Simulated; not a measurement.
Given:

```
CELL_PARAMETERS angstrom
      3.02842     0.00000     0.00000
      1.51421     2.62269     0.00000
      0.00000     0.00000     5.06246
ATOMIC_POSITIONS crystal
  Si 0.66667 0.66667 0.99953
  Si 0.33333 0.33333 0.49953
  C  0.66667 0.66667 0.62567
  C  0.33333 0.33333 0.12567
```

No spin polarisation.

Level of theory: r2SCAN, no SOC, earlier PAW set. Γ-centred 12×12×7 mesh, Fermi–Dirac width 0.05 eV.

Task: What is the computed valence-band top at Γ (three highest levels, from the VBM)?

Result: 0.00, 0.00, -0.31 eV.

Task: Estimate the mean in-plane stress (compression positive).

Result: +10.3 GPa.

Task: Predict the electron mass (principal values).

Result: 0.26, 0.42, 0.42 mₑ (at K).

Task: Predict the band gap.

Result: 2.46 eV.

The cells carry an imposed strain or load. Effective masses come from finite differences of ±0.01 Å⁻¹. No phonon test of stability was made. The cell was made from SiC in the wurtzite structure (space group P6_3mc, No. 186) by this change: biaxial strain −1.53 %, plane normal [001], relaxed out of plane.
